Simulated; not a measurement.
**A computed series for MgO: carrier doping**

The reference is MgO in the rock salt structure (space group Fm-3m, No. 225; a = 4.214 Å).

Carriers are added at fixed cell with a uniform background; the Fermi–Dirac width is that of 300 K.

Level of theory: PBEsol, PAW, cutoff 420 eV, without spin-orbit coupling.

Notes on the quantities. Fermi level from band edge: Fermi level relative to the doped band's edge (positive inside the band; to 0.05 eV).

```
change                    Fermi level from band edge  gap between the host's bands
------------------------  --------------------------  ----------------------------
undoped                                            –                       4.62 eV
electrons 1.0×10^21 cm⁻³                    +0.85 eV                       4.60 eV
electrons 7.0×10^21 cm⁻³                    +2.35 eV                       4.48 eV
electrons 1.0×10^22 cm⁻³                    +2.75 eV                       4.43 eV
electrons 2.0×10^22 cm⁻³                    +3.35 eV                       4.28 eV
holes 1.0×10^21 cm⁻³                        +0.05 eV                       4.65 eV
holes 7.0×10^21 cm⁻³                        +0.25 eV                       4.86 eV
holes 1.0×10^22 cm⁻³                        +0.30 eV                       4.96 eV
holes 2.0×10^22 cm⁻³                        +0.40 eV                       5.31 eV
```

Carriers are added with a uniform compensating background; total energy and stress of such cells depend on the potential's zero and are not compared; many-body gap narrowing is missing at this level. All runs are without spin polarisation, though holes in the O 2p bands may order magnetically at high density; neither this nor stability against distortions was tested.
